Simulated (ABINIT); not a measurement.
```xyz
4
Lattice="4.4740 0.0000 0.0000 -2.2370 3.8746 0.0000 0.0000 0.0000 5.1500" Properties=species:S:1:pos:R:3 pbc="T T T"
Sr     0.0000     0.0000     5.1421
Ga     2.2370     1.2915     3.0945
Sn     0.0000     2.5830     2.3204
H      2.2370     1.2915     4.8379
```

Method of the run: LDA (PW92), norm-conserving pseudopotentials (PseudoDojo nc-sr-04 LDA standard) (plane waves; ABINIT).

The set-up and first iterations of an ABINIT log for SrGaSnH (P3m1, 4 atoms in the cell):

```
 DATASET    1 : space group P3 m 1 (#156); Bravais hP (primitive hexag.)

 DATASET    2 : space group P3 m 1 (#156); Bravais hP (primitive hexag.)

 DATASET    3 : space group P3 m 1 (#156); Bravais hP (primitive hexag.)

 -outvars: echo values of preprocessed input variables --------
            acell      8.4545550038E+00  8.4545550038E+00  9.7321330055E+00 Bohr
           chneut           0
             ecut      2.40000000E+01 Hartree
           enunit           2
           getddk1          0
           getddk2          0
           getddk3          2
           getwfk1          0
           getwfk2          1
           getwfk3          1
             iscf1          7
             iscf2         -3
             iscf3          7
              ixc       -1012
           jdtset        1    2    3
           kptopt1          1
           kptopt2          2
           kptopt3          2
   [... lines left out ...]
                       6.6666666667E-01  3.3333333333E-01  9.3940000000E-01
            znucl       38.00000   31.00000   50.00000    1.00000

== DATASET  1 ==================================================================

 Real(R)+Recip(G) space primitive vectors, cartesian coordinates (Bohr,Bohr^-1):
 R(1)=  8.4545550  0.0000001  0.0000000  G(1)=  0.1182794  0.0682887  0.0000000
 R(2)= -4.2272776  7.3218594  0.0000000  G(2)= -0.0000000  0.1365773  0.0000000
 R(3)=  0.0000000  0.0000000  9.7321330  G(3)=  0.0000000  0.0000000  0.1027524
 Unit cell volume ucvol=  6.0244884E+02 bohr^3
 Angles (23,13,12)=  9.00000000E+01  9.00000000E+01  1.20000000E+02 degrees

 getcut: wavevector=  0.0000  0.0000  0.0000  ngfft=  40  40  45
         ecut(hartree)=     24.000   => boxcut(ratio)=   2.05009

12 -1012 2 -1 1812                            pspcod,pspxc,lmax,lloc,mmax
     nproj     2     2     2

12 -1012 2 -1 1858                            pspcod,pspxc,lmax,lloc,mmax
     nproj     2     2     2

12 -1012 2 -1 1608                            pspcod,pspxc,lmax,lloc,mmax
     nproj     2     2     2

12 -1012 1 -1 1180                            pspcod,pspxc,lmax,lloc,mmax
     nproj     2     1     0

   2.64632755E+03                                ecore*ucvol(ha*bohr**3)

_setup2: Arith. and geom. avg. npw (full set) are    3378.722    3378.690
--- !BeginCycle
solver: {iscf: 7, nstep: 60, nline: 4, wfoptalg: 0, }
tolerances: {tolvrs: 1.00E-16, }
...

     iter   Etot(hartree)      deltaE(h)  residm     vres2
 ETOT  1  -174.94107054434    -1.749E+02 3.119E-01 2.645E+04
 ETOT  2  -180.06539621751    -5.124E+00 3.034E-01 4.207E+04
 ETOT  3  -187.24360044964    -7.178E+00 6.157E-01 9.916E+03
 ETOT  4  -188.77305925759    -1.529E+00 9.342E-03 3.392E+03
 ETOT  5  -188.94992779099    -1.769E-01 2.253E-03 2.566E+03
```

Problem. Will this run converge, and how will it end?

Solution. The ground state converges in 57 iterations, but the response part that follows runs out of its 60 steps. The run so gives no final result for the task that was set, and the response values printed near the end aren't converged, though the log closes with "Calculation completed". The printed pressure of about -125 GPa isn't to be taken as the crystal's either: 24 Ha is a low cutoff for these potentials. The log goes on:

```
   [... 48 lines left out ...]
 ETOT 54  -189.44956164619    -2.359E-12 6.919E-17 3.254E-15
 ETOT 55  -189.44956164619     1.364E-12 8.815E-17 4.481E-16
 ETOT 56  -189.44956164618     9.663E-13 2.749E-17 1.533E-16
 ETOT 57  -189.44956164618     8.527E-14 3.476E-17 1.943E-18
 At SCF step   57       vres2   =  1.94E-18 < tolvrs=  1.00E-16 =>converged.

 Cartesian components of stress tensor (hartree/bohr^3)
  sigma(1 1)=  4.29748756E-03  sigma(3 2)=  0.00000000E+00
  sigma(2 2)=  4.29748756E-03  sigma(3 1)=  0.00000000E+00
  sigma(3 3)=  4.18935373E-03  sigma(2 1)=  5.18989925E-13

 ----iterations are completed or convergence reached----

 reduced coordinates (array xred) for    4 atoms
       0.000000000000      0.000000000000      0.998460000000
       0.666666666667      0.333333333333      0.600880000000
       0.333333333333      0.666666666667      0.450560000000
       0.666666666667      0.333333333333      0.939400000000
 cartesian forces (eV/Angstrom) at end:
    1     -0.00000000000000    -0.00000000000000    -0.09582063841091
    2      0.00000000000000     0.00000000000000     0.20438813016066
    3     -0.00000000000000    -0.00000000000000    -0.00510368095387
   [... lines left out ...]
 Fermi (or HOMO) energy (hartree) =   0.20292   Average Vxc (hartree)=  -0.36569
 Fermi (or HOMO) energy (eV) =   5.52161   Average Vxc (eV)=  -9.95100
total_energy        : -1.89449561646184E+02
-Cartesian components of stress tensor (GPa)         [Pressure= -1.2538E+02 GPa]
 Unit cell volume ucvol=  6.0244884E+02 bohr^3
 scprqt:  WARNING -
  WARNING : still subject to testing - especially symmetries.
 Unit cell volume ucvol=  6.0244884E+02 bohr^3
 scprqt:  WARNING -
   [... lines left out ...]
   [... 9 lines left out ...]

   1    1   2    6        -0.0000000000         0.0000000000
   2    1   2    6        -6.8132068960         0.0000000000
   3    1   2    6         0.0000000000         0.0000000000
   [... 9 lines left out ...]

   1    1   3    6         0.0000000000         0.0000000000
   2    1   3    6         0.0000000000         0.0000000000
   3    1   3    6         2.1143576220         0.0000000000
   [... 9 lines left out ...]

 Calculation completed.
```

The starting cell comes from a database of computed structures (which also holds hypothetical and non-ambient phases and stackings), without a prior relaxation at this level. Its lattice was rescaled by up to half a per cent.

The run was DFT, LDA (PW92), plane waves, norm-conserving pseudopotentials (PseudoDojo nc-sr-04 LDA standard). Main settings of its input:

- pseudos = [Sr.upf, Ga.upf, Sn.upf, H.upf]
- ecut = 24 Ha
- occopt = 1
- ngkpt = 3 3 2
- nshiftk = 1
- shiftk = 0 0 0
- potentials = PseudoDojo nc-sr-04 LDA standard
- nband = 19
- kptopt = 1
- istwfk = *1
- nstep = 60
- tolvrs1 = 1e-16
